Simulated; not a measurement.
Time series of an NVE run of CdTe (zinc blende), cell Cd32Te32, started from the crystal [in the run: it stayed crystalline; density 5.12 g/cm³, volume +14 % from the start crystal's at a = 6.48 Å, which isn't thermal expansion alone: PBE's lattice constant is too large, and the cell was set by a short constant-pressure stage of 200 steps at the Γ point only]. Method: PBE, large-core Te (plane waves, PAW). Free energies are counted from the first row's. On the run's last frame a denser k-mesh moved the forces by 0.030 eV/Å rms, the static pressure by -0.24 GPa and the free energy by -21 meV/atom, which is about how far such values are converged.

```tsv
t (fs)	F − F0 (eV)	E_kin (eV)	P (GPa)
0.0	0.000	9.966	-0.31
48.0	-0.350	10.316	-0.73
96.0	0.842	9.125	-0.54
144.0	1.266	8.703	-0.26
192.0	-0.694	10.658	-0.37
240.0	0.497	9.470	0.15
288.0	-0.263	10.227	0.06
336.0	-0.418	10.383	-0.27
384.0	0.964	9.004	-0.13
432.0	-0.021	9.985	-0.34
480.0	0.108	9.857	-0.21
528.0	0.281	9.683	-0.09
576.0	1.099	8.868	-0.03
624.0	0.812	9.155	-0.07
672.0	0.227	9.737	0.05
720.0	0.820	9.147	0.19
768.0	0.607	9.358	0.02
816.0	0.750	9.216	-0.04
864.0	-0.292	10.257	-0.03
912.0	0.493	9.474	0.23
960.0	0.080	9.886	-0.03
1008.0	-0.768	10.734	-0.40
1056.0	-0.246	10.211	-0.20
1104.0	1.868	8.100	0.47
1152.0	0.674	9.292	0.37
1200.0	0.149	9.818	-0.14
1248.0	0.466	9.501	-0.58
1296.0	-0.065	10.029	-0.43
1344.0	0.136	9.830	-0.08
1392.0	-1.478	11.442	-0.26
1440.0	-1.228	11.195	-0.31
1488.0	-1.345	11.310	-0.37
1536.0	-1.247	11.211	-0.41
1584.0	-0.745	10.713	-0.46
1632.0	-0.396	10.363	-0.52
1680.0	-0.364	10.329	-0.42
1728.0	-0.279	10.243	-0.31
1776.0	0.199	9.768	-0.12
1824.0	-0.571	10.536	-0.22
1872.0	0.395	9.572	-0.22
1920.0	0.487	9.479	-0.35
1968.0	0.625	9.342	-0.30
2016.0	-0.168	10.133	-0.36
2064.0	0.165	9.799	-0.10
2112.0	0.259	9.706	0.08
2160.0	-0.788	10.754	-0.33
2208.0	-0.870	10.836	-0.43
2256.0	0.011	9.955	-0.26
2304.0	-0.173	10.140	-0.23
2352.0	-1.120	11.083	-0.36
2400.0	0.345	9.623	-0.43
2448.0	0.321	9.645	-0.66
2496.0	1.131	8.837	-0.39
2544.0	0.078	9.887	-0.48
2592.0	-0.348	10.314	-0.41
2640.0	0.218	9.750	-0.18
2688.0	-0.154	10.119	-0.32
2736.0	-0.339	10.305	-0.33
2784.0	-0.131	10.095	0.12
2832.0	-0.570	10.535	0.34
2880.0	-1.644	11.607	0.01
2928.0	-0.649	10.615	-0.19
2976.0	-0.467	10.433	-0.50
3024.0	-1.380	11.342	-0.77
3072.0	0.336	9.632	-0.52
3120.0	-0.436	10.402	-0.68
3168.0	0.222	9.745	-0.57
3216.0	0.398	9.568	-0.40
3264.0	-0.751	10.714	-0.52
```

**Question.** Estimate the mean temperature and pressure of the run and judge its energy conservation.

**Answer.** With 3N − 3 = 189 degrees of freedom, T = 2⟨E_kin⟩/((3N − 3)k_B) = 1230 ± 20 K over all steps; mean pressure -0.24 ± 0.06 GPa; F + E_kin drifts by 0.00 meV/atom per ps, negligible against the kinetic energy of about 0.16 eV/atom.
